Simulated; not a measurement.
Take WS2 in the 2H-MoS2 type structure (space group P6_3/mmc, No. 194; a = 3.170 Å, c = 12.492 Å; layered, stacked along the Cartesian z axis) as the base.

The other end (x = 1) is WSe₂ (space group P6_3/mmc, No. 194; layered, stacked along the Cartesian z axis): 20.67 Å³/atom, gap 1.12 eV.

Computed with an electronic-structure code, r2SCAN+rVV10, PAW, cutoff 500 eV, no SOC.

For the base:

```
Property                               Value
---------------------  ---------------------
Band gap                             1.13 eV
Valence-band top at Γ  0.00, -1.17, -1.71 eV
```

Perturbation: a fraction x = 0.75 of the S sites is given to Se, ordered in a cell of 12 atoms (starting symmetry P-3m1) and fully relaxed.

Tabulated Pauling electronegativity and covalent radius: S 2.58, 1.05 Å; Se 2.55, 1.20 Å.

Starting cell:

```yaml
crystal:
  lattice:
    - [-1.63884, -2.83855, 0.00000]
    - [-1.63884, 2.83855, 0.00000]
    - [0.00000, 0.00000, -25.83243]
  atoms:
    - { symbol: W, position: [0.66667, 0.33333, 0.87500] }
    - { symbol: W, position: [0.66667, 0.33333, 0.37500] }
    - { symbol: W, position: [0.33333, 0.66667, 0.62500] }
    - { symbol: W, position: [0.33333, 0.66667, 0.12500] }
    - { symbol: S, position: [0.66667, 0.33333, 0.68755] }
    - { symbol: Se, position: [0.66667, 0.33333, 0.18755] }
    - { symbol: Se, position: [0.33333, 0.66667, 0.93755] }
    - { symbol: Se, position: [0.33333, 0.66667, 0.43755] }
    - { symbol: Se, position: [0.33333, 0.66667, 0.81245] }
    - { symbol: S, position: [0.33333, 0.66667, 0.31245] }
    - { symbol: Se, position: [0.66667, 0.33333, 0.56245] }
    - { symbol: Se, position: [0.66667, 0.33333, 0.06245] }
```

Q: Estimate the effect on the mean first-shell distances.

A: The mean first-shell distances amounts to S–W 2.422 Å (end compound 2.407 Å), Se–W 2.526 Å (end compound 2.530 Å).

Q: What happens to the gap character?

A: The gap character (in this cell's own zone, which can be folded) amounts to indirect, Γ → H.

Q: How does this affect the band gap?

A: The band gap shrinks by 0.29 eV to 0.84 eV, below both end compounds. This holds for this ordering, in which two layers are WSe₂ and two are polar S–W–Se (Janus) layers facing opposite ways, and isn't a general effect of the Se content.

Q: What does the calculation give for the deviation of the volume from the linear after the change?

A: The deviation of the volume from the linear (Vegard-type) interpolation is -0.1 %.

Q: What does the calculation give for the valence-band top at Γ after the change?

A: The valence-band top at Γ (three highest levels, from the VBM) is 0.00, -0.23, -0.47 eV, against 0.00, -1.17, -1.71 eV in the base. The two sets don't compare level by level: this cell holds four layers and the base's two, so levels from elsewhere in the base's zone fold onto Γ and the closer spacing isn't an effect of Se alone.

These are small ordered cells, not random alloys; other orderings at the same x differ. Spin-orbit coupling, missing from the scalar runs, can matter with W. No phonon test of stability was made. Labels are those of the standard path for the cell's own space group.
